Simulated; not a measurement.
Take ZrSe2 in the CdI2 type structure (space group P-3m1, No. 164; a = 3.660 Å, c = 5.841 Å; layered, stacked along the Cartesian z axis; relaxed with 0.1 eV smearing) as the base. Axes: x lies along a and z along c of the hexagonal cell.

Method: PBEsol-D3(BJ) (PAW; 420 eV plane waves; spin-orbit coupling left out).

Base values:

- Shortest interatomic distance = 265.6 pm

Perturbation: strain tensor (xx, yy, zz, yz, xz, xy) = (+1.40, −1.24, −0.09, −0.11, −0.38, −0.34) %, atoms relaxed at fixed cell.

Problem. What does the calculation give for the shortest interatomic distance, stress and largest internal atomic displacement after the change?

Solution. The shortest interatomic distance decreases by 1.0 pm to 264.6 pm; the stress (xx, yy, zz, yz, xz, xy; compression positive) is (-1.3, 1.2, 0.1, 0.2, 0.1, 0.3) GPa; the largest internal atomic displacement amounts to 0.020 Å.

The relaxed base cell is clearly smaller than that of real ZrSe2, both in the plane and along the stacking axis, so these values belong to an overbound structure with its layers too close together. Stability against distortions was not tested. The final runs are not spin-polarised.
